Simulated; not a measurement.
Consider BAs in the zinc blende structure (space group F-43m, No. 216; a = 4.7679 Å).

Computed with PBEsol (plane waves to 420 eV, PAW, no SOC).

Before the change:

| Item | Result |
|---|---|
| Smallest direct gap | 3.25 eV |
| Hole mass (degenerate bands, along [100]) | 0.22, 0.23, 0.23 mₑ (at Γ) |

It is then changed as follows: every lattice vector is shortened by 1.00 %, atoms relaxed at fixed cell.

Task: Estimate the effect on the smallest direct gap.

Result: The smallest direct gap grows by 0.04 eV (3.25 eV → 3.29 eV).

Task: How does this affect the energy relative to the base?

Result: The energy grows by 5.5 meV/atom.

Task: What happens to the hole mass?

Result: The hole mass (degenerate bands, along [100]) becomes 0.22, 0.22, 0.24 mₑ (at Γ) (base: 0.22, 0.23, 0.23 mₑ (at Γ)).

The changed cell carries an imposed strain; the base cell is relaxed. Effective masses come from finite differences of ±0.01 Å⁻¹. Stability against distortions was not tested.

The program is a quantum-chemistry and plane-wave code.
